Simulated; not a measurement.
A one-dimensional Zr body, 11 atoms a period, stretched and compressed along its axis from its relaxed period of 9.036 Å, atoms relaxed at each length.

```yaml
crystal:
  lattice:
    - [14.50000, 0.00000, 0.00000]
    - [0.00000, 14.50000, 0.00000]
    - [0.00000, 0.00000, 9.03566]
  atoms:
    - { symbol: Zr, position: [0.62490, 0.50000, 0.00000] }
    - { symbol: Zr, position: [0.46336, 0.57586, 0.13064] }
    - { symbol: Zr, position: [0.50708, 0.37149, 0.17623] }
    - { symbol: Zr, position: [0.60096, 0.49705, 0.34113] }
    - { symbol: Zr, position: [0.36907, 0.48148, 0.34347] }
    - { symbol: Zr, position: [0.48451, 0.36918, 0.52006] }
    - { symbol: Zr, position: [0.48451, 0.63082, 0.47994] }
    - { symbol: Zr, position: [0.36907, 0.51852, 0.65653] }
    - { symbol: Zr, position: [0.60096, 0.50295, 0.65887] }
    - { symbol: Zr, position: [0.50708, 0.62851, 0.82377] }
    - { symbol: Zr, position: [0.46336, 0.42414, 0.86936] }
```

Level of theory: PBE (plane waves to 420 eV, PAW). Mesh 1×1×6. No spin polarisation, so a magnetic state wasn't tested. It repeats along c; a and b span vacuum. A hypothetical model. Symmetry and one short period hold its shape; lower forms weren't sought. Pairing along the axis, which can open a gap, is among the distortions not tried. On relaxing, bonds broke or formed, so the name tells the start alone. Buckling under compression is shut out by symmetry and the short period. Energies are free energies at a Fermi–Dirac width of 0.05 eV, from the unstrained cell.

```tsv
strain (%)	energy (meV a period)	axial force (nN)	PBE gap (eV)
-1.5	(withheld)	(withheld)	(withheld)
0.0	0	+0.02	0.00
+1.5	(withheld)	(withheld)	(withheld)
+3.0	+57	+0.67	0.04
```

Question: What belongs in the gaps?

Answer: 
- +1.5, energy (meV a period): +14
- +1.5, axial force (nN): +0.34
- +1.5, PBE gap (eV): 0.03
- -1.5, energy (meV a period): +12
- -1.5, axial force (nN): -0.30
- -1.5, PBE gap (eV): 0.00
